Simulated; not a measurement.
Start of a relaxation of cubic ZrO2 (1 1 1) on zinc-blende GaAs (1 1 1) (film strained to the substrate, faces as cut), prepared with a machine-learned potential, which has already distorted the film away from the cubic structure it was cut from:

```yaml
crystal:
  lattice:
    - [7.03696, 0.00000, 0.04057]
    - [-3.51848, 6.09419, -0.03421]
    - [2.77223, 1.46920, 27.51149]
  atoms:
    - { symbol: As, position: [0.68435, 0.60402, 0.08708] }
    - { symbol: As, position: [0.36491, 0.92921, 0.08107] }
    - { symbol: As, position: [0.03501, 0.27783, 0.08668] }
    - { symbol: As, position: [0.96878, 0.58676, 0.20581] }
    - { symbol: As, position: [0.63762, 0.91778, 0.20625] }
    - { symbol: As, position: [0.29658, 0.23860, 0.20693] }
    - { symbol: As, position: [0.24388, 0.56043, 0.32803] }
    - { symbol: As, position: [0.90067, 0.88334, 0.32908] }
    - { symbol: As, position: [0.57328, 0.22968, 0.32581] }
    - { symbol: As, position: [0.48826, 0.51791, 0.45895] }
    - { symbol: As, position: [0.16992, 0.86886, 0.45324] }
    - { symbol: As, position: [0.83313, 0.19930, 0.44806] }
    - { symbol: Ga, position: [0.03558, 0.94091, 0.06394] }
    - { symbol: Ga, position: [0.71071, 0.28274, 0.06348] }
    - { symbol: Ga, position: [0.38023, 0.59878, 0.04800] }
    - { symbol: Ga, position: [0.32209, 0.91966, 0.17377] }
    - { symbol: Ga, position: [0.98670, 0.26164, 0.17848] }
    - { symbol: Ga, position: [0.63917, 0.58220, 0.17908] }
    - { symbol: Ga, position: [0.58899, 0.89946, 0.29663] }
    - { symbol: Ga, position: [0.24742, 0.22731, 0.29829] }
    - { symbol: Ga, position: [0.92894, 0.56891, 0.29624] }
    - { symbol: Ga, position: [0.85851, 0.87960, 0.42039] }
    - { symbol: Ga, position: [0.52102, 0.19559, 0.41600] }
    - { symbol: Ga, position: [0.17584, 0.53709, 0.41861] }
    - { symbol: O, position: [0.43282, 0.92939, 0.54449] }
    - { symbol: O, position: [0.88612, 0.94941, 0.54108] }
    - { symbol: O, position: [0.40936, 0.48365, 0.52854] }
    - { symbol: O, position: [0.92748, 0.44108, 0.55271] }
    - { symbol: O, position: [0.55313, 0.73834, 0.60814] }
    - { symbol: O, position: [0.06570, 0.80804, 0.59618] }
    - { symbol: O, position: [0.52189, 0.28036, 0.58836] }
    - { symbol: O, position: [0.09834, 0.25488, 0.60359] }
    - { symbol: O, position: [0.71960, 0.55686, 0.66257] }
    - { symbol: O, position: [0.16780, 0.59434, 0.65645] }
    - { symbol: O, position: [0.68796, 0.11423, 0.65304] }
    - { symbol: O, position: [0.21387, 0.06048, 0.67527] }
    - { symbol: O, position: [0.85617, 0.36782, 0.72884] }
    - { symbol: O, position: [0.33078, 0.42128, 0.71209] }
    - { symbol: O, position: [0.81920, 0.91296, 0.71112] }
    - { symbol: O, position: [0.35972, 0.87310, 0.72780] }
    - { symbol: O, position: [0.00152, 0.18924, 0.79618] }
    - { symbol: O, position: [0.46064, 0.22795, 0.77759] }
    - { symbol: O, position: [0.96498, 0.73294, 0.77727] }
    - { symbol: O, position: [0.48792, 0.67837, 0.79357] }
    - { symbol: O, position: [0.13926, 0.98969, 0.85267] }
    - { symbol: O, position: [0.60477, 0.03897, 0.83008] }
    - { symbol: O, position: [0.10038, 0.54425, 0.84359] }
    - { symbol: O, position: [0.64985, 0.50502, 0.84945] }
    - { symbol: O, position: [0.29318, 0.81374, 0.91740] }
    - { symbol: O, position: [0.73321, 0.85193, 0.89971] }
    - { symbol: O, position: [0.26573, 0.35993, 0.89835] }
    - { symbol: O, position: [0.75082, 0.29027, 0.90818] }
    - { symbol: O, position: [0.44924, 0.63834, 0.97750] }
    - { symbol: O, position: [0.89176, 0.65930, 0.95458] }
    - { symbol: O, position: [0.38730, 0.16871, 0.96272] }
    - { symbol: O, position: [0.92893, 0.14712, 0.96542] }
    - { symbol: Zr, position: [0.75159, 0.61641, 0.57439] }
    - { symbol: Zr, position: [0.23162, 0.61689, 0.57854] }
    - { symbol: Zr, position: [0.72767, 0.10953, 0.57527] }
    - { symbol: Zr, position: [0.24273, 0.10537, 0.55335] }
    - { symbol: Zr, position: [0.03292, 0.23684, 0.67922] }
    - { symbol: Zr, position: [0.51733, 0.24386, 0.70001] }
    - { symbol: Zr, position: [0.00740, 0.73852, 0.69946] }
    - { symbol: Zr, position: [0.52129, 0.73794, 0.68331] }
    - { symbol: Zr, position: [0.30365, 0.85673, 0.80426] }
    - { symbol: Zr, position: [0.78873, 0.86320, 0.82426] }
    - { symbol: Zr, position: [0.30209, 0.36253, 0.82209] }
    - { symbol: Zr, position: [0.81194, 0.36121, 0.80532] }
    - { symbol: Zr, position: [0.58725, 0.48499, 0.92796] }
    - { symbol: Zr, position: [0.05901, 0.47681, 0.92912] }
    - { symbol: Zr, position: [0.57567, 0.98553, 0.95000] }
    - { symbol: Zr, position: [0.09307, 0.99060, 0.92944] }
```

These are PBE (plane waves to 420 eV, PAW) values and carry that method's errors. No spin–orbit coupling; the runs are not spin-polarised. Its k-point mesh 4×4×1, Fermi–Dirac width 0.05 eV.

Held fixed: cell quantities a, b, gamma; free forces relaxed under 0.04 eV/Å.

What does it relax into, and how much energy is released?

The energy falls by 2.193 eV, and the end has space group P1.

```yaml
crystal:
  lattice:
    - [7.03467, 0.00002, 0.18392]
    - [-3.51775, 6.09418, -0.07962]
    - [3.33373, 1.58686, 27.17440]
  atoms:
    - { symbol: As, position: [0.76271, 0.65018, 0.08427] }
    - { symbol: As, position: [0.45386, 0.99785, 0.07955] }
    - { symbol: As, position: [0.08794, 0.32260, 0.08890] }
    - { symbol: As, position: [0.01557, 0.62866, 0.20677] }
    - { symbol: As, position: [0.67896, 0.95643, 0.20852] }
    - { symbol: As, position: [0.34794, 0.28834, 0.20806] }
    - { symbol: As, position: [0.25819, 0.59102, 0.33105] }
    - { symbol: As, position: [0.92040, 0.92060, 0.33296] }
    - { symbol: As, position: [0.59778, 0.26315, 0.32797] }
    - { symbol: As, position: [0.49999, 0.54996, 0.45104] }
    - { symbol: As, position: [0.18635, 0.90473, 0.45482] }
    - { symbol: As, position: [0.83361, 0.22745, 0.45752] }
    - { symbol: Ga, position: [0.11586, 0.99990, 0.06927] }
    - { symbol: Ga, position: [0.81532, 0.35067, 0.04335] }
    - { symbol: Ga, position: [0.44238, 0.64515, 0.05468] }
    - { symbol: Ga, position: [0.37329, 0.96601, 0.17542] }
    - { symbol: Ga, position: [0.03439, 0.29830, 0.18023] }
    - { symbol: Ga, position: [0.69957, 0.63340, 0.17696] }
    - { symbol: Ga, position: [0.61277, 0.93094, 0.30096] }
    - { symbol: Ga, position: [0.27647, 0.26239, 0.30114] }
    - { symbol: Ga, position: [0.95203, 0.60628, 0.29942] }
    - { symbol: Ga, position: [0.87255, 0.91630, 0.42717] }
    - { symbol: Ga, position: [0.53988, 0.22730, 0.41903] }
    - { symbol: Ga, position: [0.18021, 0.56442, 0.42394] }
    - { symbol: O, position: [0.44521, 0.91600, 0.54266] }
    - { symbol: O, position: [0.89387, 0.93313, 0.54249] }
    - { symbol: O, position: [0.40134, 0.46923, 0.51953] }
    - { symbol: O, position: [0.94431, 0.44269, 0.55350] }
    - { symbol: O, position: [0.54846, 0.71599, 0.60731] }
    - { symbol: O, position: [0.08053, 0.80262, 0.59608] }
    - { symbol: O, position: [0.53421, 0.28093, 0.58166] }
    - { symbol: O, position: [0.10869, 0.24677, 0.60204] }
    - { symbol: O, position: [0.71757, 0.54355, 0.66066] }
    - { symbol: O, position: [0.16150, 0.58082, 0.65538] }
    - { symbol: O, position: [0.68045, 0.10162, 0.64915] }
    - { symbol: O, position: [0.20882, 0.04703, 0.67316] }
    - { symbol: O, position: [0.83615, 0.34704, 0.72684] }
    - { symbol: O, position: [0.31887, 0.40621, 0.70884] }
    - { symbol: O, position: [0.80697, 0.89827, 0.70728] }
    - { symbol: O, position: [0.34477, 0.85688, 0.72687] }
    - { symbol: O, position: [0.97240, 0.15942, 0.79488] }
    - { symbol: O, position: [0.43351, 0.21329, 0.77550] }
    - { symbol: O, position: [0.93705, 0.71272, 0.77484] }
    - { symbol: O, position: [0.46812, 0.65706, 0.79228] }
    - { symbol: O, position: [0.10891, 0.96743, 0.85276] }
    - { symbol: O, position: [0.57014, 0.01799, 0.83055] }
    - { symbol: O, position: [0.07108, 0.52039, 0.83441] }
    - { symbol: O, position: [0.60855, 0.46713, 0.85005] }
    - { symbol: O, position: [0.23903, 0.76455, 0.92275] }
    - { symbol: O, position: [0.67630, 0.81437, 0.89747] }
    - { symbol: O, position: [0.21653, 0.33829, 0.90128] }
    - { symbol: O, position: [0.71439, 0.26568, 0.91487] }
    - { symbol: O, position: [0.42644, 0.62361, 0.98408] }
    - { symbol: O, position: [0.83745, 0.63464, 0.95365] }
    - { symbol: O, position: [0.32994, 0.13089, 0.96425] }
    - { symbol: O, position: [0.86501, 0.07834, 0.96788] }
    - { symbol: Zr, position: [0.76945, 0.61314, 0.57785] }
    - { symbol: Zr, position: [0.24383, 0.60482, 0.57672] }
    - { symbol: Zr, position: [0.73818, 0.10608, 0.56906] }
    - { symbol: Zr, position: [0.25228, 0.08932, 0.55161] }
    - { symbol: Zr, position: [0.02487, 0.22391, 0.67735] }
    - { symbol: Zr, position: [0.50377, 0.22651, 0.69821] }
    - { symbol: Zr, position: [0.00020, 0.72893, 0.69749] }
    - { symbol: Zr, position: [0.51012, 0.72308, 0.68226] }
    - { symbol: Zr, position: [0.27848, 0.83762, 0.80376] }
    - { symbol: Zr, position: [0.75572, 0.83831, 0.82207] }
    - { symbol: Zr, position: [0.26344, 0.34225, 0.82337] }
    - { symbol: Zr, position: [0.78208, 0.33683, 0.80318] }
    - { symbol: Zr, position: [0.54032, 0.45322, 0.92815] }
    - { symbol: Zr, position: [0.99707, 0.43486, 0.94266] }
    - { symbol: Zr, position: [0.52895, 0.94326, 0.94922] }
    - { symbol: Zr, position: [0.05165, 0.95780, 0.92953] }
```
